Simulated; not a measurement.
# Brucite Mg(OH)2 (model structure)

These are HSE06-D3(BJ) (plane waves, PAW) values and carry that method's errors.

Cell: relaxed with PBE-D3(BJ): a = b = 3.1588 Å, c = 4.6088 Å, α = β = 90.00°, γ = 120.00°.

For brucite Mg(OH)2 (model structure), the interlayer binding energy comes out as 40.4 meV/Å².

Static lattice: no zero-point or thermal effects.

The result took very roughly 12 core-minutes.

A model structure was made by putting elements into a prototype or built by hand; here it ended with the formula and space group of a phase in our tables.
